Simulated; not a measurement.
Si_Sn in rutile SnO2 (start: the Sn site; 72-site cell, 2×2×2 shifted sampling), O-rich (Δμ(Sn) = -4.88 eV, Δμ(Si) = -8.35 eV, bounded by alpha cristobalite; only phases computed here count, gases as isolated molecules at 0 K). All values below come from PBE, PAW (plane waves to 420 eV). In charge state 0 (not spin-polarised) the formation energy is 1.97 eV. The crystal has 2.65 × 10^22 Sn sites per cm³.

### Question
Estimate the equilibrium concentration at 1100 K in the dilute limit, leaving out vibrational entropy and degeneracy.

### Answer
kT = 0.0948 eV; c = N exp(−E_f / kT) = 2.65 × 10^22 × exp(−20.8) ≈ 2 × 10^13 cm^-3. An error of 0.2 eV in E_f moves this by a factor of 8.
